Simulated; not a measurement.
Consider a 16-atom cell of Nb(N,C) started in the rock salt structure, site fractions N 0.500, C 0.500, short-range order -0.33 in the first shell of the mixed sites (0 is random, a negative value favours unlike neighbours), space group P4/mmm at the end, an ordered arrangement that its symmetry holds. Its start:

```xyz
16
Lattice="0.0000 4.4772 4.4730 4.4772 0.0000 4.4730 4.4772 4.4772 0.0000" Properties=species:S:1:pos:R:3 pbc="T T T"
Nb     0.0000     0.0000     0.0000
Nb     2.2386     2.2386     0.0000
Nb     2.2386     0.0000     2.2365
Nb     4.4772     2.2386     2.2365
Nb     0.0000     2.2386     2.2365
Nb     2.2386     4.4772     2.2365
Nb     2.2386     2.2386     4.4730
Nb     4.4772     4.4772     4.4730
N      2.2386     2.2386     2.2365
N      4.4772     4.4772     2.2365
C      4.4772     2.2386     4.4730
C      6.7158     4.4772     4.4730
C      2.2386     4.4772     4.4730
C      4.4772     6.7158     4.4730
N      4.4772     4.4772     6.7096
N      6.7158     6.7158     6.7096
```

The mixing enthalpy is taken against the end members in the rock salt type (which need not be the stable form of NbN and NbC), relaxed in the same cell and mesh, with NbN held in the symmetric form, which may not be a minimum.

All values below come from PBE (plane waves to 420 eV, PAW). Scalar-relativistic, without spin–orbit coupling; the runs are not spin-polarised. Its k-point mesh 5×5×5, Fermi–Dirac width 0.05 eV.

| end member | weight | volume per atom (Å³) |
|---|---|---|
| NbN | 0.500 | 10.81 |
| NbC | 0.500 | 11.28 |

Predict the alloy's volume, bond lengths and mixing enthalpy.


- volume per atom = 11.04 Å³
- C–Nb bonds = 2.227 Å on average, from 2.227 to 2.227 (24)
- N–Nb bonds = 2.227 Å on average, from 2.227 to 2.227 (24)
- mixing enthalpy per site of the mixed sublattice = -6 meV
- departure of the mean lattice parameter from Vegard's line = under 0.15 %, inside the noise of the relaxations
